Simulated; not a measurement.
BAs under load (space group Imm2), r2SCAN with spin-orbit coupling, rigid bands. Condition of this run: biaxial stress in (110) of 6.4 GPa (compression positive) (the target of the relaxation). Band gap 1.00 eV, N_c = 1.42e19 cm⁻³ and N_v = 3.92e18 cm⁻³ at 300 K, conductivity masses along x (a = (0.02, 2.37, 2.34) Å; b = (2.37, 0.02, 2.34) Å; c = (2.40, 2.40, 0.00) Å) of 0.223 mₑ (electrons) and 0.293 mₑ (holes). Take k_BT = 0.02585 eV.

Q: What thermal injection velocity √(2k_BT/πm) limits a ballistic channel along the direction named?

A: 1.14e7 cm/s for electrons and 9.94e6 cm/s for holes, a ratio of √(m_h/m_e) = 1.15, for dilute carriers.

Q: A film of it is 5 nm thick, with its normal along the direction named. Estimate the confinement energies in an infinite well.

A: ħ²π²/(2m t²) = 0.376 eV·nm²/(m/mₑ × t²) gives 67.4 meV for electrons and 51.3 meV for holes, so the gap would widen to about 1.12 eV. Finite barriers and nonparabolic bands lower this, and with several valleys or bands the heaviest mass along the normal sets the lowest level, not this average.

Q: What built-in voltage has an abrupt junction with N_A = 1e16 and N_D = 1e17 cm⁻³, all dopants ionised?

A: V_bi = E_g/e − (k_BT/e) ln(N_c N_v/(N_A N_D)) = 1.00 − 0.02585 × 10.93 = 0.72 V, for the computed gap.

Rigid bands with the computed gap; masses take one relaxation time for all states. Geometry: cell and atoms relaxed with PBEsol.
